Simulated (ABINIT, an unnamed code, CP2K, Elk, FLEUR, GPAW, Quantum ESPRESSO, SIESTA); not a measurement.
**CsI (P1, 2 atoms in the cell) computed with different codes at matched settings**

Self-consistent single point.

```
CELL_PARAMETERS angstrom
      4.66521     0.00000     0.00000
      0.00000     4.66521     0.00000
      0.00000     0.00000     4.66521
ATOMIC_POSITIONS crystal
  Cs 0.99783 0.99633 0.99970
  I  0.50217 0.50367 0.50030
```

All programs got the same cell, k-point mesh and kind of occupations (in the unnamed code's words: kpoints.mp_grid.grid = 5 5 5; scf.occupations.method = fermi_dirac; scf.occupations.width = 0.05 eV); potentials, basis and cutoffs are each program's usual ones.

```csv
code,model,pressure (GPa),largest force (eV/Å),gap on the mesh (eV),k-points,cutoff
CP2K,"PBE, GPW, DZVP-MOLOPT-SR-GTH basis, GTH-PBE potentials (GTH_POTENTIALS)",0.08,0.023,3.695,63,grid 500 Ry
FLEUR,"PBE, all-electron FLAPW (FLEUR), scalar-relativistic valence",–,0.021,3.753,63,Kmax 3.8 1/bohr
ABINIT,"PBE, PAW (JTH v2.0 PBE PAW)",-0.07,0.019,3.717,63,21 Ha
unnamed code,"PBE, default PAW files",0.01,0.021,3.728,63,default
SIESTA,"GGA PBE, numerical atomic orbitals TZP, PseudoDojo PBE standard norm-conserving potentials (rewritten from UPF to PSML)",0.09,0.029,3.525,63,grid 400 Ry
GPAW,"PBE, GPAW PAW datasets PBE (gpaw-data 1.0.1)",0.04,0.021,3.733,63,600 eV
Quantum ESPRESSO,"PBE, PseudoDojo standard norm-conserving (PBE) pseudopotentials",0.00,0.021,3.721,63,70 Ry
Elk,"PBE, all-electron FP-LAPW, Elk's shipped species files, APW+lo basis with extra local orbitals",–,–,3.732,125,rgkmax 7.5
```

A dash marks a value that a program does not give, or that is left out as unsure.

Gaps are read on the mesh.

The spread over the programs that give each value: pressure within 0.16 GPa; largest force within 0.010 eV/Å; gap on the mesh within 0.228 eV.

The starting cell comes from a database of computed structures (which also holds hypothetical and non-ambient phases and stackings), without a prior relaxation at this level. Its atoms were displaced at random from the sites of space group no. 221. On the unnamed code's run: Spin-orbit coupling is off.

Q: Why do the programs differ, and what cannot be compared?

A: Differences of this kind can come from the potentials, where these differ, and from what each basis and cutoff leave unconverged. The valence holds different numbers of electrons (CP2K 16, FLEUR 26, ABINIT 16, the unnamed code 26, SIESTA 16, GPAW 16, Quantum ESPRESSO 16). The zero of total energies and Fermi levels follows the potentials and each program's conventions, so they are not compared here. CP2K and SIESTA use small atom-centred bases, whose incompleteness enters pressures, forces and empty levels differently from a plane-wave cutoff. FLEUR and Elk treat all electrons, but the usual bases taken here (sphere radii, linearisation, local orbitals, empty states) were not tested for convergence, so the values are no reference for the others. The unnamed code's pressure is given at a fixed set of plane waves, as the other plane-wave codes print theirs. The programs reduce the same mesh by symmetry to different extents, which changes the work and not the result. In the gap, SIESTA (by 0.200) lies more than 0.12 eV from the median of the plane-wave programs.

Keys are those of the unnamed code.
